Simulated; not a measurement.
Start from HfN in the rock salt structure (space group Fm-3m, No. 225; a = 4.548 Å).

Calculations: PBE (PAW; 420 eV plane waves; no spin-orbit coupling).

One change was made to it. Results:

The lattice parameter a shrinks by 0.209 Å (4.548 Å → 4.339 Å); the band gap is still zero.

Question: Name the change that was made.
A. P = 15 GPa
B. P = 50 GPa
C. P = 30 GPa
D. P = −1 GPa

Answer: B, P = 50 GPa. For comparison, the lattice parameter a in the other runs: P = −1 GPa gives 4.554 Å; P = 15 GPa gives 4.471 Å; P = 30 GPa gives 4.408 Å.

Relaxations can't break the symmetry they start with, and stability was not tested. So far from ambient conditions the real material may have changed phase.
